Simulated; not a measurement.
What Co interstitial (started 2.07 Å from the nearest host atom) does to CoSi2

The parent structure is a 9-atom supercell of CoSi$_{2}$ (space group Fm-3m, No. 225; a = 5.360 Å; non-magnetic) at its relaxed geometry.

It is then changed as follows: one Co atom is added in an open site, starting 2.07 Å from the nearest host atom, atoms relaxed at fixed cell.

Calculations: PBE (PAW; 420 eV plane waves; without spin-orbit coupling). Γ-centred 11×11×11 mesh, Fermi–Dirac width 0.05 eV.

```tsv
quantity	base	changed	shift
pressure	0.0 GPa	7.4 GPa	+7.4 GPa
largest displacement of a host atom from its site in the perfect cell	–	0.15 Å	–
final site of the added atom	–	8 Si at 2.37–2.43 Å and 6 Co at 2.66 Å	–
```

The magnetic state is the one reached from the starting moments; the real material's order can differ, and small cells can't hold many antiferromagnetic ones. The cell is small, so the values are those of an ordered compound at a high defect concentration; dilute-limit values will differ. The added atom started off the centre of the open site and relaxed to a more symmetric position (the cell went from space group C2 to P-3m1). Starting moments died away, wholly or in part, for Co interstitial (started 2.07 Å from the nearest host atom) and the base; another magnetic solution may exist. Spin-polarised in the final run: Co interstitial (started 2.07 Å from the nearest host atom); the other runs are not. An odd electron count without spin: CoSi2. The defect cell is spin-polarised and ends with 0.4 μB, a fractional moment that hangs on the mesh and smearing.
